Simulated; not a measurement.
Unnamed-code run on PtS₂ (P3m1, 3 atoms in the cell): self-consistent single point.

Method: PBE (plane waves, PAW; the unnamed code).

The change in words: lattice scaled by 0.98; basis.ecutwfc: 420 eV → 840 eV. Reference geometry:
```
CELL_PARAMETERS angstrom
      1.76115    -3.05040     0.00000
      1.76115     3.05040     0.00000
      0.00000     0.00000     5.01480
ATOMIC_POSITIONS crystal
  Pt 0.00000 0.00000 0.00997
  S  0.33333 0.66667 0.23000
  S  0.66667 0.33333 0.77000
```

Reference input (self-consistent single point, DFT, PBE, plane waves, default PAW files): basis.ecutwfc = 420 eV; kpoints.mp_grid.grid = 8 8 5; hamiltonian.xc = pbe; hamiltonian.pseudopotentials = {kind: paw} (the program's default PAW files); scf.occupations.method = fermi_dirac; scf.occupations.width = 0.05 eV. This run's input differs from it in these lines:

Unnamed-code input:
```diff
@@ -3,11 +3,11 @@
   lattice:
-    - [1.761150, -3.050401, 0.000000]
-    - [1.761150, 3.050401, 0.000000]
-    - [0.000000, 0.000000, 5.014800]
+    - [1.725927, -2.989393, 0.000000]
+    - [1.725927, 2.989393, 0.000000]
+    - [0.000000, 0.000000, 4.914504]
   atoms:
-    - { symbol: Pt, position_ang: [0.000000, 0.000000, 0.049998] }
-    - { symbol: S, position_ang: [1.761150, 1.016802, 1.153404] }
-    - { symbol: S, position_ang: [1.761150, -1.016802, 3.861396] }
+    - { symbol: Pt, position_ang: [0.000000, 0.000000, 0.048998] }
+    - { symbol: S, position_ang: [1.725927, 0.996466, 1.130336] }
+    - { symbol: S, position_ang: [1.725927, -0.996466, 3.784168] }
 basis:
-  ecutwfc: 420.0 eV
+  ecutwfc: 840.0 eV
 kpoints:
```

Log, with long lists cut:

```
SCF iter   1: F=—  HF=-14327.619544 eV  |F-HF|=—  |Δ(HF+E_count)|=         —  Δρ=3.97e-3  dr2=7.84e-3  ethr=1.77e-3  ⟨swp⟩=5.9  Hψ=4007  notcnv=0
all-band conjugate gradients solve this SCF's bands
preconditioner: auto → Resta (q_TF=auto, 2.500 Å⁻¹)
SCF iter   2: F=—  HF=-14327.618179 eV  |F-HF|=—  |Δ(HF+E_count)|=   1.36e-3  Δρ=2.08e-3  dr2=2.77e-3  ethr=2.61e-5  ⟨swp⟩=2.1  Hψ=1273  notcnv=0
   [... lines left out ...]
SCF iter   4: F=—  HF=-14327.618096 eV  |F-HF|=—  |Δ(HF+E_count)|=   2.41e-5  Δρ=2.49e-4  dr2=2.70e-5  ethr=8.31e-7  ⟨swp⟩=2.9  Hψ=1260  notcnv=0
SCF iter   5: F=—  HF=-14327.618091 eV  |F-HF|=—  |Δ(HF+E_count)|=   4.27e-6  Δρ=8.20e-5  dr2=5.67e-6  ethr=8.98e-8  ⟨swp⟩=2.0  Hψ=1156  notcnv=0
SCF iter   6: F=—  HF=-14327.618092 eV  |F-HF|=—  |Δ(HF+E_count)|=   9.04e-8  Δρ=3.29e-5  dr2=7.66e-7  ethr=1.89e-8  ⟨swp⟩=2.0  Hψ=1108  notcnv=0
SCF iter   7: F=-14327.618092 eV  HF=-14327.618092 eV  |F-HF|=2.22e-8  |Δ(HF+E_count)|=   2.23e-7  Δρ=1.00e-5  dr2=8.12e-8  ethr=3.33e-10  ⟨swp⟩=3.1  Hψ=3243  notcnv=0
SCF 1 converged in 7 iterations: F = -14327.618092 eV  dr2 = 8.12e-8
Free energy (F): -14327.618092 eV
Internal energy: -14327.618088 eV  (E = F + TS)
E sigma→0 (E₀):  -14327.618090 eV
Entropy (-TS):   -0.000004 eV (-0.001 meV/atom)
Fermi energy:    12.939081 eV
--- Forces (eV/Å), atoms counted from 1 ---
  atom   1  Pt    -0.00000000    -0.00000000    -1.16822242
  atom   2  S      0.00000000    -0.00000000     2.95457133
  atom   3  S      0.00000000     0.00000000    -1.78638478
--- Stress (GPa, compression-positive) ---
       29.235673       0.000000      -0.000000
        0.000000      29.235673      -0.000000
       -0.000000      -0.000000      20.215201
  P = ⅓ Tr σ = 26.2288 GPa (262.288 kbar)
  The stress holds the Pulay correction. Without it, at fixed plane waves, as pw.x and ABINIT print it: P = 26.2272 GPa
```

The run converged in 7 iterations. Against the reference run the free energy goes up by 127 meV/atom, the pressure goes from 13.40 to 26.23 GPa, the largest force goes from 1.844 to 2.955 eV/Å and the gap on the mesh goes from 0.953 to 1.010 eV.

The starting cell has typed, rounded lattice constants, without a prior relaxation at this level. Its lattice was rescaled by up to half a per cent. One atom was moved a little off its site on purpose. For this run, on top of that: lattice scaled by 0.98. Spin-orbit coupling is off. Forces in this geometry exceed 1 eV/Å. The unnamed code's pressure includes its estimate of the finite-basis (Pulay) stress.
